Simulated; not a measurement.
Take LiCl in the rock salt structure (space group Fm-3m, No. 225; a = 5.151 Å) as the base. Axes: x, y, z lie along the cube axes.

All numbers come from plane-wave PAW DFT at the PBE level (unnamed code 420 eV), spin-orbit coupling left out, earlier PAW set.

For the base:

| Property | Result |
|---|---|
| Shortest interatomic distance | 2.575 Å |

One thing is altered: a free-standing slab of 2 layers (4 atoms, 2 a layer) is cut normal to the z axis, with 15 Å of vacuum and the in-plane cell held at bulk.

Q: Estimate the effect on the shortest interatomic distance.

A: The shortest interatomic distance decreases by 0.139 Å to 2.436 Å.

Q: How does this affect the excess energy per area of both faces?

A: The excess energy per area of both faces (slab less bulk energy over the cell's area: twice a surface energy) amounts to 0.21 J/m².

Slab and bulk use different k-meshes, which limits the precision of the excess energy. No phonon test of stability was made.
